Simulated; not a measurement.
For SiGe (model structure, from the CsCl type, Pm-3m, No. 221), PBE-D3(BJ) (PAW) gives:

| Property | Value |
|---|---|
| lattice parameter a | 3.198 Å |
| enthalpy of formation | 0.427 eV/atom |

Problem. What does r²SCAN (plane waves, PAW) give for the same quantities?

Solution. 
- lattice constant a: 3.225 Å (grows by 0.8 %)
- formation enthalpy: 0.747 eV/atom (rises by 0.320 eV/atom)

Changes are worked out from the printed values.

Unless a cell is named, each level is at its own relaxed cell (PBE-D3(BJ) 16.36, r²SCAN 16.77 Å³/atom). In the PBE-D3(BJ) cell an interatomic distance lies near a switch of the dispersion term, which can move the relaxed cell.

The program's density-functional and Hartree–Fock values are scalar-relativistic unless marked +SOC, with PAW data made under PBE.

A model structure was made by putting elements into a prototype or built by hand; it is no filed structure, need not be a known phase, and can be a saddle point held by its symmetry.
